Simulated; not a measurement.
Step by step: energy change on adding H to slab B from H2 (gas)

Subject: the energy change on adding H to slab B from H2 (gas). Reaction: cell B + 1/2 H2 (gas) → cell A. The sign is products less reactants.

A: a slab of IrO2 (rutile, P4₂/mnm) cut along (110), 37 atoms, rectangular cell of 6.36 × 6.41 Å (40.7 Å²), symmetry Pm within 0.02 Å, 8.8 Å thick under 16 Å of vacuum, in-plane vectors held at the crystal's; planes from bottom to top: O2 | Ir4O4 | O2 | HO2 | Ir4O4 | O2 × 2 | Ir4O4 | O2; added, foreign or displaced atoms, within the planes: H bound to 1 O at 1.00 Å; partly filled levels (a metallic host or states in the gap) with PBE; against B it holds one H more, which sits inside the slab between the two lower Ir4O4 planes, not on its surface. Spin state of A with PBE: no moments.

B: a slab of IrO2 (rutile, P4₂/mnm) cut along (110), 36 atoms, rectangular cell of 6.36 × 6.41 Å (40.7 Å²), symmetry Pmmm within 0.02 Å, 8.8 Å thick under 16 Å of vacuum, in-plane vectors held at the crystal's; planes from bottom to top: (O2 | Ir4O4 | O2) × 3; all atoms within 0.5 Å of the crystal's sites, in a cell too small to show a reconstruction; partly filled levels (a metallic host or states in the gap) with PBE; spin state with PBE: run without spin.

Setting: static, neutral cells (PAW) whose structures rest at the PBE level. The program runs with its default PAW set. Other levels take these structures. The lattices are those relaxed with PBE, so at other levels the solids can be strained, which adds to the spread. Larger cells are relaxed from a start prepared with the learned potential CHGNet, on a coarser mesh till forces fall under 0.03 eV/Å, which some starts already meet. A dispersion term (D3(BJ), or D4 for r2SCAN) was computed beside these levels and is taken off wherever the name lacks it. The PAW files were made for PBE and serve at the other functionals too. Space groups of crystals are read within 0.01 Å. The runs are scalar-relativistic, without spin-orbit coupling. The d electrons get no Hubbard U. Cell A has symmetry Pm within 0.02 Å and got no random move, so less symmetric positions, which may lie lower, weren't tried.

Total energies of the cells in eV, at zero smearing width. They compare only within one column; the weights balance every element.

```csv
cell,atoms,weight,PBE,PBEsol
A: IrO2(110) slab with H,37,+1,-156819.95020,-155025.85209
B: IrO2(110) slab,36,−1,-156804.10778,-155010.04494
H2 (gas),2,−1/2,-31.74439,-31.21752
```

PBE: (-156819.95020) − (-156804.10778) − 1/2 × (-31.74439) = 0.030 eV.

PBEsol: (-155025.85209) − (-155010.04494) − 1/2 × (-31.21752) = -0.198 eV.

What follows from the PBE value: Per mole of the reaction as written, 0.030 eV × 96.485 = 2.9 kJ.
